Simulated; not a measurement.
In a bare Ru wire along [11-20], 7 atoms a period, spin-degenerate bands cross the Fermi level 6 times between Γ and the zone edge.

All values below come from PBE (plane waves to 420 eV, PAW). Mesh 1×1×24. No spin polarisation, so a magnetic state wasn't tested. It repeats along c; a and b span vacuum. An idealised model, cut from the bulk lattice. It keeps the symmetry and period of its start, so it need not be a minimum against all distortions.

**Question.** What are the conductance and the two-terminal resistance of a perfect, endless piece?

**Answer.** Each crossing on the half of the zone with k > 0 has a partner at −k, so it gives one mode in each direction. Counting spin there are 12 modes, each carrying e²/h = 38.74 μS. G = 12 × 38.74 = 464.9 μS and R = 1/G = 2.15 kΩ, whatever the length. Scattering by phonons, roughness and contacts can only raise R.
